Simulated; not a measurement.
```xyz
18
Lattice="3.8492 0.0000 0.0000 -1.9246 3.3335 0.0000 0.0000 0.0000 27.4966" Properties=species:S:1:pos:R:3 pbc="T T T"
Be     0.0000     0.0000    -0.1611
Se     0.0000     0.0000     2.0762
Be     0.0000     2.2223     2.7707
Se     0.0000     2.2223     5.0100
Be     1.9246     1.1112     5.7058
Se     1.9246     1.1112     7.9458
Be     0.0000     0.0000     8.6363
Se     0.0000     0.0000    10.8645
Zn     0.0000     2.2223    11.8216
S      0.0000     2.2223    14.1582
Zn     1.9246     1.1112    14.9527
S      1.9246     1.1112    17.3024
Zn     0.0000     0.0000    18.0960
S      0.0000     0.0000    20.4458
Zn     0.0000     2.2223    21.2388
S      0.0000     2.2223    23.5886
Zn     1.9246     1.1112    24.3858
S      1.9246     1.1112    26.7453
```

Values marked by level come from PBE (plane waves to 420 eV, PAW); HSE06 (plane waves to 420 eV, PAW). Geometries and values that name no level are of the first. Spin–orbit coupling is left out; PBE gaps are too small against experiment. Its k-point mesh 9×9×1, Fermi–Dirac width 0.01 eV. HSE06 ran on meshes of its own (6×6×3, 6×6×2); its edges and gaps are taken over the mesh and over extra points off it, mostly where PBE has its edges.

Task: This cell holds two materials in layers. Name them, and give its gap and band alignment.

Result: A (111) superlattice of 4 double layers of BeSe and 5 of ZnS (both in the zinc blende type), in-plane lattice that of ZnS; the cell holds Be4Se4Zn5S5. Offsets are the edge of ZnS less that of BeSe.
The strain of bulk BeSe held on this lattice, in plane and along the normal is +5.13 %, then -1.85 %, the PBE gap of the superlattice over the mesh and listed points off it is 1.94 eV and the slope of the mean potential energy in BeSe is -1.6 MV/cm × e. The slope of the mean potential energy in ZnS is +2.0 MV/cm × e and the valence offset, ZnS less BeSe (PBE) is -0.30 eV. The conduction offset, ZnS less BeSe (PBE) is -0.83 eV, the alignment (PBE) is type II (staggered) and the valence offset, ZnS less BeSe (HSE06 edges on the PBE line-up) comes out as -0.46 eV. The conduction offset, ZnS less BeSe (HSE06 edges on the PBE line-up) is -0.62 eV and the alignment (HSE06 edges on the PBE line-up) is type II (staggered).
